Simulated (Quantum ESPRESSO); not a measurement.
Input and output of a self-consistent single point for CdF₂ (Fm-3m, 3 atoms in the cell) (Quantum ESPRESSO).

Method: PBEsol, spin-orbit coupling, PseudoDojo fully relativistic norm-conserving (PBESOL) pseudopotentials (plane waves; Quantum ESPRESSO).

```
CELL_PARAMETERS angstrom
      0.00000     2.72077     2.72077
      2.72077     0.00000     2.72077
      2.72077     2.72077     0.00000
ATOMIC_POSITIONS crystal
  Cd 0.00000 0.00000 0.00000
  F  0.25000 0.25000 0.25000
  F  0.75000 0.75000 0.75000
```

Reference input (self-consistent single point, DFT, PBEsol, plane waves, PseudoDojo standard norm-conserving (PBESOL) pseudopotentials): ecutwfc = 105 Ry; occupations = smearing; smearing = fermi-dirac; degauss = 0.00147 Ry; potentials = {Cd: Cd.upf, F: F.upf}; K_POINTS = automatic 7 7 7 0 0 0; conv_thr = 1e-10 Ry; mixing_beta = 0.7. This run's input differs from it in these lines:

```diff
@@ -16,2 +16,4 @@
  degauss = 0.00147,
+ noncolin = .true.,
+ lspinorb = .true.,
 /
```

Its files differ too (potentials: PseudoDojo fully relativistic norm-conserving (PBESOL)).

Log, with long lists cut:

```
     Self-consistent Calculation

     iteration #  1     ecut=   105.00 Ry     beta= 0.70

     total energy              =    -447.85897256 Ry
     estimated scf accuracy    <       0.36097063 Ry

     iteration #  2     ecut=   105.00 Ry     beta= 0.70

     total energy              =    -447.94626407 Ry
     estimated scf accuracy    <       0.37330078 Ry

     iteration #  3     ecut=   105.00 Ry     beta= 0.70

     total energy              =    -448.02278175 Ry
     estimated scf accuracy    <       0.00217773 Ry

   [... 5 blocks of this kind left out ...]

     iteration #  9     ecut=   105.00 Ry     beta= 0.70

     total energy              =    -448.02315751 Ry
     estimated scf accuracy    <          9.3E-10 Ry

     iteration # 10     ecut=   105.00 Ry     beta= 0.70
     End of self-consistent calculation

     the Fermi energy is     8.0189 ev

!    total energy              =    -448.02315751 Ry
     estimated scf accuracy    <          9.2E-11 Ry
     smearing contrib. (-TS)   =       0.00000000 Ry
     internal energy E=F+TS    =    -448.02315751 Ry

     convergence has been achieved in  10 iterations

     Forces acting on atoms (cartesian axes, Ry/au):

     atom    1 type  1   force =     0.00000000    0.00000000    0.00000000
   [... zero for the other atoms too ...]

     Total force =     0.000000     Total SCF correction =     0.000000

          total   stress  (Ry/bohr**3)                   (kbar)     P=      -33.21
  -0.00022572  -0.00000000   0.00000000          -33.21       -0.00        0.00
  -0.00000000  -0.00022572  -0.00000000           -0.00      -33.21       -0.00
   0.00000000  -0.00000000  -0.00022572            0.00       -0.00      -33.21

   JOB DONE.
```

The run converged in 10 iterations. Against the reference run the pressure stays at -3.32 GPa and the gap on the mesh moves little (2.910 to 2.907 eV).

The starting cell comes from a database of computed structures (which also holds hypothetical and non-ambient phases and stackings), without a prior relaxation at this level. Its lattice was rescaled by a random factor within 2.5 % of one. With a pressure of about -3 GPa the cell is away from its equilibrium volume at this level.

Cost on one core of a shared machine: roughly 80 s.
